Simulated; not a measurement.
Base system: MnSi (space group P2_13, No. 198; a = 4.560 Å; ferromagnetic).

All numbers come from an electronic-structure code, r2SCAN, PAW, cutoff 500 eV, scalar-relativistic without spin-orbit coupling, earlier PAW set.

Before the change:

Volume per atom: 11.85 Å³
Band gap: zero

The change: a hydrostatic pressure of 9 GPa.

Predict the new volume per atom and band gap.

The volume per atom decreases by 0.51 Å³ to 11.34 Å³; the band gap stays zero.

Both volumes are for a ferromagnet with large moments, about 2.2 μB on each Mn before the change and 2.1 μB under pressure. Real MnSi is a weak, long-period helical magnet with much smaller moments, and it loses its magnetic order well below 9 GPa. Load acts through the strain it causes; cell and atoms are relaxed under it. No phonon test of stability was made. No other phases were tried under pressure.
